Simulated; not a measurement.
The reference is HfN in the rock salt structure (space group Fm-3m, No. 225; a = 4.548 Å). Axes: x, y, z lie along the cube axes.

The values are results of PBE (PAW; 420 eV plane waves; scalar-relativistic without spin-orbit coupling), not measurements.

For the base:

- Shortest interatomic distance: 2.274 Å
- Pressure: 0.0 GPa

One thing is altered: uniaxial strain ε_xx = −0.76 %, all other strain components held at zero; the atoms relax in the strained cell.

### Question
What happens to the energy relative to the base, shortest interatomic distance and pressure?

### Answer
The energy increases by 1.2 meV/atom; the shortest interatomic distance decreases by 0.017 Å (2.274 Å → 2.257 Å); the pressure (mean of the normal stresses, compression positive) goes from zero to 2.1 GPa.

Without a gap, meshes like the base's 18×18×18 leave anisotropic stresses uncertain by several tenths of a GPa, and small strain energies with them. No phonon test of stability was made. All final runs are without spin polarisation. An odd electron count without spin: HfN.
